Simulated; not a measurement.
Defect migration in MoN (P-6m2): interstitial Cu, neutral cell. Method: PBE, PAW (plane waves to 420 eV).

54-site cell at the relaxed PBE lattice, a 2×2×2 k-point mesh shifted by half a step along c, smearing 0.10 eV, spin-restricted, no finite-size correction. No zero-point or tunnelling terms. The host's phase is taken as given; its stability against other phases was not computed. Sites that were not tried may lie lower.

Barriers: single points on a 4×4×4 k-point mesh shifted by half a step along c at the bands' geometries (they differ from the bands' own by up to 0.18 eV, and are uncertain by about as much).

The step: a concerted move, in which N travels most; the atom moves 1.70 Å along (0.07, 0.15, 0.58) of the unit cell; at the start the Cu atom holds a host N site and a host atom stands off its site; the moving atom starts with neighbours Cu at 2.10; 3 Mo at 2.04; N at 1.32 Å and ends with Cu at 2.05; Mo at 1.95, 3 Mo at 2.07 Å.

### Question
Give the migration barrier of this step at the level PBE, PAW.

### Answer
3.01 eV forward and 1.93 eV backward. At the saddle the moving atom has neighbours Cu at 1.79; Mo at 1.85, Mo at 1.92, Mo at 2.01; N at 2.17 Å. The saddle point's order was not checked.
